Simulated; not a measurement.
Consider a 16-atom cell of (Mg,Zn,Cd)O started in the rock salt structure, site fractions Mg 0.500, Zn 0.125, Cd 0.375, short-range order -0.05 among the nearest mixed sites (0 is random, a negative value favours unlike neighbours), space group R-3m at the end, an ordered arrangement that its symmetry holds. Its start:

```yaml
crystal:
  lattice:
    - [0.00274, 4.47486, 4.47486]
    - [4.47486, 0.00274, 4.47486]
    - [4.47486, 4.47486, 0.00274]
  atoms:
    - { symbol: Mg, position: [0.00000, 0.00000, 0.00000] }
    - { symbol: Zn, position: [0.00000, 0.00000, 0.50000] }
    - { symbol: Cd, position: [0.00000, 0.50000, 0.00000] }
    - { symbol: Mg, position: [0.00000, 0.50000, 0.50000] }
    - { symbol: Cd, position: [0.50000, 0.00000, 0.00000] }
    - { symbol: Mg, position: [0.50000, 0.00000, 0.50000] }
    - { symbol: Mg, position: [0.50000, 0.50000, 0.00000] }
    - { symbol: Cd, position: [0.50000, 0.50000, 0.50000] }
    - { symbol: O, position: [0.25307, 0.25307, 0.26893] }
    - { symbol: O, position: [0.23892, 0.23892, 0.73892] }
    - { symbol: O, position: [0.23107, 0.74693, 0.24693] }
    - { symbol: O, position: [0.25307, 0.76893, 0.75307] }
    - { symbol: O, position: [0.74693, 0.23107, 0.24693] }
    - { symbol: O, position: [0.76893, 0.25307, 0.75307] }
    - { symbol: O, position: [0.76108, 0.76108, 0.26108] }
    - { symbol: O, position: [0.74693, 0.74693, 0.73107] }
```

The mixing enthalpy is taken against the end members in the rock salt type (which need not be the stable form of ZnO), relaxed in the same cell and mesh.

All values below come from PBE (plane waves to 420 eV, PAW). Scalar-relativistic, without spin–orbit coupling; PBE gaps are too small against experiment. Its k-point mesh 4×4×4, Fermi–Dirac width 0.01 eV.

Predict the alloy's volume, bond lengths, mixing enthalpy and gap.


| Property | Value |
|---|---|
| volume per atom | 11.20 Å³ |
| Mg–O bonds | 2.161 Å on average, from 2.142 to 2.215 (24) |
| Cd–O bonds | 2.338 Å on average, from 2.336 to 2.341 (18) |
| O–Zn bonds | 2.268 Å on average, from 2.268 to 2.268 (6) |
| mixing enthalpy per site of the mixed sublattice | 120 meV |
| departure of the mean lattice parameter from Vegard's line | +0.4 % |
| PBE gap over the mesh and listed points off it | 1.43 eV |
